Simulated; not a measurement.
The reference is an 8-atom supercell of P in the black-P type structure (space group Cmce, No. 64; a = 3.323 Å, b = 10.194 Å, c = 4.163 Å; layered, stacked along the Cartesian y axis) at its relaxed geometry.

Computed with PBE-D3(BJ) (PAW; 420 eV plane waves; spin-orbit coupling left out), earlier PAW set.

Base values:

* **Pressure**: 0.0 GPa

The change: one P atom is removed, atoms relaxed at fixed cell, starting from a slightly rattled geometry.

Task: How does this affect the largest displacement of a host atom from its site in the perfect cell?

Result: The largest displacement of a host atom from its site in the perfect cell is 0.76 Å.

Task: What happens to the pressure?

Result: The pressure goes from zero to -3.3 GPa.

In so small a cell the defect repeats every few ångströms: this is an ordered compound, not a dilute defect. Gaps under 0.05 eV, about the width of the smearing, are given as zero. The defect cell is not spin-polarised.
